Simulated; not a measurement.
A computed series for MoSi2: response to strain

The parent structure is MoSi2 (space group I4/mmm, No. 139; a = 3.217 Å, c = 7.875 Å; relaxed with 0.1 eV smearing). Axes: x, y, z lie along a, b, c of the conventional cell.

Strains are applied to the cell and any free atomic positions relax; under biaxial strain the out-of-plane vector relaxes too.

Method: PBE (plane waves to 420 eV, PAW, scalar-relativistic without spin-orbit coupling).

```csv
variant,shortest interatomic distance,space group
base,2.597 Å,I4/mmm (No. 139)
"biaxial strain +0.84 %, plane normal [001], relaxed out of plane",2.588 Å,I4/mmm (No. 139)
"biaxial strain +3.64 %, plane normal [001], relaxed out of plane",(withheld),I4/mmm (No. 139)
uniaxial strain ε_xx = +0.47 %,2.597 Å,Immm (No. 71)
uniaxial strain ε_xx = +1.91 %,2.594 Å,Immm (No. 71)
uniaxial strain ε_xx = +5.48 %,2.587 Å,Immm (No. 71)
```

Task: Some entries are withheld; estimate them.

Result: 
- biaxial strain +3.64 %, plane normal [001], relaxed out of plane, shortest interatomic distance: 2.560 Å

Stability against distortions was not tested. All final runs are without spin polarisation.

The program is a code for electronic structure.
